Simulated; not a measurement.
**AlWB: pressure series**

Take AlWB (space group Cmcm, No. 63) as the base.

```yaml
crystal:
  lattice:
    - [1.59698, -6.95717, 0.00000]
    - [1.59698, 6.95717, 0.00000]
    - [0.00000, 0.00000, 3.10063]
  atoms:
    - { symbol: Al, position: [0.69970, 0.30030, 0.25000] }
    - { symbol: Al, position: [0.30030, 0.69970, 0.75000] }
    - { symbol: B, position: [0.53428, 0.46572, 0.25000] }
    - { symbol: B, position: [0.46572, 0.53428, 0.75000] }
    - { symbol: W, position: [0.08995, 0.91005, 0.75000] }
    - { symbol: W, position: [0.91005, 0.08995, 0.25000] }
```

Cell and atoms are relaxed at each pressure.

Level of theory: PBEsol, PAW, 420 eV (spin-orbit coupling left out).

Notes on the quantities. enthalpy: H = E + PV relative to the base's energy.

```
change            volume per atom       enthalpy
----------------  ---------------  -------------
base                     11.48 Å³              –
pressure 0.3 GPa         11.47 Å³  +0.02 eV/atom
pressure 0.7 GPa         11.45 Å³  +0.05 eV/atom
pressure 1.5 GPa         11.41 Å³  +0.11 eV/atom
pressure 3 GPa           11.34 Å³  +0.21 eV/atom
```

Load acts through the strain it causes; cell and atoms are relaxed under it. No phonon test of stability was made. All final runs are without spin polarisation.
